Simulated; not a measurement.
We look at the surface energy of the WC(0001) slab, the mean of its two faces, with the listed reservoirs for the atoms in excess. Reaction: W (bcc) + 5 WC (P-6m2) → cell A.

Cell A: a slab of WC (P-6m2) cut along (0001), 11 atoms, hexagonal cell of 2.92 Å (7.4 Å²), symmetry P-6m2, 14.1 Å thick under 16 Å of vacuum, in-plane vectors held at the crystal's; planes from bottom to top: W | C | W | C | W | C | W | C | W | C | W; all atoms within 0.5 Å of the crystal's sites, so no reconstruction; spin state with PBE: run without spin, k-point mesh 12×12×1.
```xyz
11
Lattice="2.9219 0.0000 0.0000 -1.4609 2.5304 0.0000 0.0000 0.0000 30.2893" Properties=species:S:1:pos:R:3 pbc="T T T"
W      0.0000     0.0000     8.0710
C      0.0000     1.6870     9.4294
W      0.0000     0.0000    10.8756
C      0.0000     1.6870    12.2920
W      0.0000     0.0000    13.7235
C      0.0000     1.6870    15.1446
W      0.0000     0.0000    16.5658
C      0.0000     1.6870    17.9973
W      0.0000     0.0000    19.4136
C      0.0000     1.6870    20.8599
W      0.0000     0.0000    22.2183
```

Reference: W (bcc, Im-3m), 1 atom in the cell; spin state with PBE: run without spin, k-point mesh 26×26×26 on the run's own vectors. Conventional cell: a = 3.1837 Å, b = 3.1837 Å, c = 3.1837 Å, α = 90.00°, β = 90.00°, γ = 90.00°.

Reference: WC (P-6m2), 2 atoms in the cell, a perfect crystal on lattice vectors that match the other cells'; spin state with PBE: run without spin, k-point mesh 12×12×10 on the run's own vectors.

All numbers come from an electronic-structure code, plane waves with PAW, the program's default PAW set, cutoff 420 eV. The structures are at rest with PBE, within the held lattices. Neutral cells; Fermi-Dirac smearing of at most 0.10 eV in the solids, energies taken to zero width. A dispersion term (D3(BJ), or D4 for r2SCAN) was computed beside these levels and is taken off wherever the name lacks it. Nuclei at rest; no vibrational terms. The structures are the rest points that the relaxations reached, not proven lowest. Spin-orbit coupling is left out. No correction for cell size.

Question: Predict the value from PBE.

Answer: 3.34 J/m², for W (bcc) + 5 WC (P-6m2) → cell A.
